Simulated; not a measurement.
Consider LiF in the rock salt structure (space group Fm-3m, No. 225; a = 4.068 Å). Axes: x, y, z lie along the cube axes.

Calculations: PBE, spin-orbit coupling left out.

Before the change:

| Item | Value |
|---|---|
| Band gap | 8.83 eV |
| Electron mass | 0.86 mₑ (at Γ) |

One thing is altered: biaxial strain −2.08 %, plane normal [111], relaxed out of plane (Cartesian); in-plane vectors clamped, the third vector and the atoms free.

### Question
What happens to the band gap?

### Answer
The band gap increases by 0.24 eV, from 8.83 eV to 9.07 eV.

### Question
How does this affect the electron mass?

### Answer
The electron mass becomes 0.88 mₑ (at Γ) (base: 0.86 mₑ (at Γ)).

### Question
How does this affect the valence-band top at Γ?

### Answer
The valence-band top at Γ (three highest levels, from the VBM) comes out as 0.00, 0.00, -0.16 eV.

Effective masses come from finite differences of ±0.01 Å⁻¹. Stability against distortions was not tested.
